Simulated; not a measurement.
Take FeSbO$_{4}$ (space group Cmmm, No. 65; a = 6.4715 Å, b = 6.7186 Å, c = 3.1030 Å; ferromagnetic; a cell from a computed database, its experimental status unchecked) as the base.

All numbers come from DFT with PBEsol+U (U_eff on d states: Fe 5.30 eV), PAW potentials and a 420 eV plane-wave cutoff, no SOC.

Base values:

```
Property                              Result
-----------------------------  -------------
Band gap                             1.10 eV
Magnetic state                 ferromagnetic
Gap character                    direct at Γ
Shortest interatomic distance        1.963 Å
```

Now apply this change: the Fe moments are set antiparallel in a 12-atom cell (cell doubled with q = (1/2, 1/2, 0) in the reciprocal basis of the base), and the cell is relaxed again.

Starting cell:

```yaml
crystal:
  lattice:
    - [0.00000, 0.00000, -3.10301]
    - [-6.47154, 0.00000, 0.00000]
    - [0.00000, 6.71864, 0.00000]
  atoms:
    - { symbol: Fe, position: [0.50000, 0.50000, 0.00000] }
    - { symbol: Fe, position: [0.50000, 0.00000, 0.50000] }
    - { symbol: Sb, position: [0.00000, 0.00000, 0.00000] }
    - { symbol: Sb, position: [0.00000, 0.50000, 0.50000] }
    - { symbol: O, position: [0.00000, 0.69662, 0.00000] }
    - { symbol: O, position: [0.00000, 0.19662, 0.50000] }
    - { symbol: O, position: [0.00000, 0.30338, 0.00000] }
    - { symbol: O, position: [0.00000, 0.80338, 0.50000] }
    - { symbol: O, position: [0.50000, 0.50000, 0.30744] }
    - { symbol: O, position: [0.50000, 0.00000, 0.80744] }
    - { symbol: O, position: [0.50000, 0.50000, 0.69256] }
    - { symbol: O, position: [0.50000, 0.00000, 0.19256] }
```

The run started spin-polarised and ended antiferromagnetic.

Question: What does the calculation give for the energy relative to the base after the change?

Answer: The energy shrinks by 3 meV/atom.

Question: Estimate the effect on the band gap.

Answer: The band gap goes up by 0.20 eV to 1.30 eV.

Question: How does this affect the gap character?

Answer: The gap character (in this cell's own zone, which can be folded) is still direct at Γ.

Question: What happens to the shortest interatomic distance?

Answer: The shortest interatomic distance is still 1.963 Å.

The antiparallel order held through the relaxation. The magnetic state is the one reached from the starting moments; the real material's order can differ, and small cells can't hold many antiferromagnetic ones. With Sb present, leaving out spin-orbit coupling can change the band edges. Whether these cells are dynamically stable was not tested. In the ferromagnetic base the two band edges lie in opposite spin channels, so its gap is a spin-flip gap. The U values are a database's picks, fitted on other projectors than the ortho-atomic ones used here.
